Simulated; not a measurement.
Take TiAl (space group P4/mmm, No. 123; a = 2.824 Å, c = 4.071 Å) as the base. Axes: x, y, z lie along a, b, c of the conventional cell.

All numbers come from PBE, PAW, 420 eV (spin-orbit coupling left out).

For the base:

The shortest interatomic distance is 2.824 Å. The pressure is 0.0 GPa.

One thing is altered: biaxial strain −3.85 %, plane normal [001], relaxed out of plane (Cartesian); in-plane vectors clamped, the third vector and the atoms free.

Q: Predict the new pressure.

A: The pressure (mean of the normal stresses, compression positive) goes from zero to 5.1 GPa.

Stability against distortions was not tested. All final runs are without spin polarisation.
